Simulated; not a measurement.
AlP (R3m), the program with r2SCAN with spin-orbit coupling, rigid bands: Condition of this run: uniaxial stress along [111] of 1 GPa (compression positive) (the target of the relaxation). band gap 1.87 eV, N_c = 1.72e19 cm⁻³ and N_v = 2.73e19 cm⁻³ at 300 K, conductivity masses of 0.337 mₑ (electrons) and 0.612 mₑ (holes). Take k_BT = 0.02585 eV.

Problem. Find the intrinsic carrier density and the intrinsic Fermi level.

Solution. n_i = √(N_c N_v) exp(−E_g/2k_BT) = 2.17e19 × exp(−36.17) = 4.3e3 cm⁻³. The level lies (k_BT/2) ln(N_v/N_c) = 6 meV from mid-gap (positive towards the conduction band). Each 0.1 eV added to the gap lowers n_i by a factor of 6.9.

Problem. What thermal injection velocity √(2k_BT/πm) limits a ballistic channel?

Solution. 9.27e6 cm/s for electrons and 6.88e6 cm/s for holes, a ratio of √(m_h/m_e) = 1.35, for dilute carriers.

Problem. A film of it is 5 nm thick. Estimate the confinement energies in an infinite well.

Solution. ħ²π²/(2m t²) = 0.376 eV·nm²/(m/mₑ × t²) gives 44.6 meV for electrons and 24.6 meV for holes, so the gap would widen to about 1.94 eV. Finite barriers and nonparabolic bands lower this, and with several valleys or bands the heaviest mass along the normal sets the lowest level, not this average.

Rigid, parabolic bands with the computed gap; masses take one relaxation time for all states.
